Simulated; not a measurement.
## HfO2: response to strain

The reference is HfO2 in the fluorite structure (space group Fm-3m, No. 225; a = 5.098 Å). Axes: x, y, z lie along the cube axes.

Strains are applied to the cell and any free atomic positions relax.

Calculations: Kohn–Sham DFT with the PBE functional, run with PAW and 420 eV plane waves, scalar-relativistic without spin-orbit coupling.

Notes on the quantities. pressure: mean of the normal stresses, compression positive; energy relative to the base: free energy F.

```tsv
case	pressure	volume per atom	band gap	energy relative to the base
base	0.00 GPa	11.04 Å³	3.75 eV	0 meV/atom
uniaxial strain ε_zz = −3.00 %	8.03 GPa	10.71 Å³	3.52 eV	+18 meV/atom
uniaxial strain ε_zz = −2.50 %	…	10.76 Å³	3.58 eV	+12 meV/atom
uniaxial strain ε_zz = −2.00 %	…	10.82 Å³	…	+7.8 meV/atom
uniaxial strain ε_zz = −1.50 %	3.85 GPa	10.87 Å³	3.67 eV	+4.3 meV/atom
uniaxial strain ε_zz = −0.50 %	1.25 GPa	10.98 Å³	3.72 eV	+0.5 meV/atom
uniaxial strain ε_zz = +0.50 %	-1.21 GPa	11.09 Å³	3.71 eV	+0.5 meV/atom
uniaxial strain ε_zz = +1.00 %	-2.39 GPa	11.15 Å³	3.68 eV	+1.8 meV/atom
uniaxial strain ε_zz = +1.50 %	…	11.20 Å³	3.65 eV	+4.2 meV/atom
uniaxial strain ε_zz = +2.00 %	-4.65 GPa	11.26 Å³	3.61 eV	+7.3 meV/atom
```

**Question.** Fill in the withheld entries from the trend.

**Answer.** 
- uniaxial strain ε_zz = −2.50 %, pressure: 6.60 GPa
- uniaxial strain ε_zz = −2.00 %, pressure: 5.20 GPa
- uniaxial strain ε_zz = −2.00 %, band gap: 3.63 eV
- uniaxial strain ε_zz = +1.50 %, pressure: -3.53 GPa

With Hf present, leaving out spin-orbit coupling can change the band edges. Stability against distortions was not tested. This is not the structure that HfO2 has at room temperature and ambient pressure.
